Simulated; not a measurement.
We consider LiAlO2 (R-3m, No. 166, 4 atoms in the cell; start mp-8001; another space group than a measured phase of this formula), described by PBEsol (PAW).

Settings: plane-wave cutoff 500 eV, 16×16×16 k mesh, gaussian smearing 0.02 eV, scalar-relativistic PAW data made under PBE.

Cell (relaxed at this level):

```xyz
4
Lattice="1.4012 0.8090 4.7295 -1.4012 0.8090 4.7295 0.0000 -1.6180 4.7295" Properties=species:S:1:pos:R:3 pbc="T T T"
Li     0.0000     0.0000     0.0000
Al     0.0000     0.0000     7.0943
O      0.0000     0.0000     3.3882
O      0.0000     0.0000    10.8003
```

### Question
Give the computed band gap.

### Answer

- band gap = 6.38 eV (on the SCF k mesh)

Note: the relaxation could not lower the start's symmetry, so the cell can be a saddle point above a distorted one.

Static lattice: no zero-point or thermal effects.

Computing time: around 30 core-seconds (rough).

A start named mp-… is a Materials Project structure, which need not be a measured phase.
